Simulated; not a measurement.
Start from TaN in the rock salt structure (space group Fm-3m, No. 225; a = 4.417 Å). Axes: x, y, z lie along the cube axes.

All numbers come from an electronic-structure code, PBE, PAW, cutoff 420 eV, scalar-relativistic without spin-orbit coupling.

Before the change:

```
Item       Result
--------  -------
Pressure  0.0 GPa
```

Now apply this change: tensor shear ε_xz = −1.56 % (engineering shear γ = -0.0312), atoms relaxed at fixed cell.

### Question
How does this affect the energy relative to the base?

### Answer
The energy grows by 1.8 meV/atom.

### Question
Estimate the effect on the pressure.

### Answer
The pressure (mean of the normal stresses, compression positive) stays essentially unchanged (0.0 GPa against 0.1 GPa).

Without a gap, meshes like the base's 18×18×18 leave anisotropic stresses uncertain by several tenths of a GPa, and small strain energies with them. The cells carry an imposed strain or load. Whether these cells are dynamically stable was not tested. All final runs are without spin polarisation. This is not the structure that TaN has at room temperature and ambient pressure.
